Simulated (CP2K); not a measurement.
**Short convergence ladders for Ca (Fm-3m, 1 atom in the cell)**

```
CELL_PARAMETERS angstrom
      3.95749     0.00000     0.00000
      1.97875     3.42729     0.00000
      1.97875     1.14243     3.23128
ATOMIC_POSITIONS crystal
  Ca 0.00000 0.00000 0.00000
```

Base method: CP2K 2026.2 with PBEsol, GPW, DZVP-MOLOPT-SR-GTH basis, GTH-PBE potentials (GTH_POTENTIALS).

Base settings: CUTOFF = 500 Ry; REL_CUTOFF = 50 Ry; SMEAR/METHOD = GAUSSIAN; SIGMA = 0.1 eV; KPOINTS/SCHEME = MACDONALD 4 4 4 0.125 0.125 0.125; XC_FUNCTIONAL = PBE:PBESOL; Ca/BASIS_SET = DZVP-MOLOPT-SR-GTH; Ca/POTENTIAL = GTH-PBE-q10; METHOD = GPW; EPS_DEFAULT = 1e-10.

**The setting basis**

Level: DFT PBEsol, GPW, GTH-PBE potentials (from GTH_POTENTIALS for the MOLOPT-SR-GTH sets, from POTENTIAL_UZH for the MOLOPT-PBE-GTH sets).

Moved along: Ca/BASIS_SET, and with it the file of the potential, so steps between the two families need not show the basis alone.

The second cell is the first with its lattice scaled by 0.98.

The mesh stays at the base's, so the ladder's end is converged at best in this setting alone.

The sets are ordered by size and need not be nested.

Only quantities that move along the ladder and can be compared are tabulated.

| basis (functions) | energy of the compressed cell less the first (meV/atom) | pressure (GPa) |
|---|---|---|
| DZVP-MOLOPT-PBE-GTH-q10 (14) | -3.26 | -0.74 |
| DZVP-MOLOPT-SR-GTH (14) | 5.43 | -0.25 |
| TZVP-MOLOPT-PBE-GTH-q10 (15) | -8.87 | -1.07 |
| TZVP-MOLOPT-SR-GTH (18) | -8.98 | -1.08 |
| TZV2P-MOLOPT-PBE-GTH-q10 (23) | -10.36 | -1.15 |
| TZV2P-MOLOPT-SR-GTH (23) | -7.03 | -0.96 |

Coarsest basis (functions) that holds the energy of the compressed cell less the first within 1 meV/atom: not settled: the last two steps still differ by 3.3 meV/atom, over half the tolerance, so the ladder does not show it.

Coarsest basis (functions) that holds the pressure within 0.5 GPa of the last step, with all finer ones: TZVP-MOLOPT-PBE-GTH-q10 (15); the step before is off by 0.71 GPa.

Two neighbours can agree before the ladder has settled: TZVP-MOLOPT-PBE-GTH-q10 (15) and TZVP-MOLOPT-SR-GTH (18) differ by 0.11 meV/atom in the energy of the compressed cell less the first, yet lie about 1.9 meV/atom from the last step.

**The setting rel cutoff**

The second cell is the first with its lattice scaled by 0.98.

The mesh stays at the base's, so the ladder's end is converged at best in this setting alone.

Only quantities that move along the ladder and can be compared are tabulated.

```tsv
REL_CUTOFF	free energy less the last step's (meV/atom)	energy of the compressed cell less the first (meV/atom)	pressure (GPa)
10 Ry	-908.06	178.20	11.22
20 Ry	-8.72	10.56	0.14
30 Ry	0.01	5.44	-0.25
40 Ry	0.01	5.42	-0.25
50 Ry	0.00	5.43	-0.25
60 Ry	0.00	5.43	-0.25
80 Ry	0.00	5.43	-0.25
100 Ry	0.00	5.43	-0.25
```

Coarsest REL_CUTOFF that holds the pressure within 0.1 GPa of the last step, with all finer ones: 30 Ry; the step before is off by 0.38 GPa.

Coarsest REL_CUTOFF that holds the free energy within 1 meV/atom of the last step, with all finer ones: 30 Ry; the step before is off by 8.7 meV/atom.

Coarsest REL_CUTOFF that holds the energy of the compressed cell less the first within 2 meV/atom of the last step, with all finer ones: 30 Ry; the step before is off by 5.1 meV/atom.

On the base run: the starting cell has typed, rounded lattice constants, without a prior relaxation at this level. Its lattice was rescaled by up to half a per cent. Values carry the incompleteness of an atom-centred basis. The potentials were made for another functional than the one used. Without a gap this mesh is coarse (it stands for a supercell whose shortest vector is 16 Å).
